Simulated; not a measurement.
**Cd: element substitutions**

Consider Cd in the hcp (Mg type) structure (space group P6_3/mmc, No. 194; a = 2.9619 Å, c = 5.7983 Å).

Each row replaces one element on all its sites; cell and atoms are relaxed.

The values are results of r2SCAN, no spin-orbit coupling, not measurements.

```tsv
case	volume per atom	c/a ratio
base	22.03 Å³	1.958
Cd → Te	34.57 Å³	…
Cd → In	26.42 Å³	1.648
Cd → Ga	…	…
Cd → Ta	18.48 Å³	…
```

Q: Complete the table.

A: 
- Cd → Te, c/a ratio: 2.531
- Cd → Ga, volume per atom: 17.97 Å³
- Cd → Ga, c/a ratio: 1.623
- Cd → Ta, c/a ratio: 1.773

A substituted structure can be a hypothetical phase: it was relaxed in the symmetry of its start and not tested for stability.
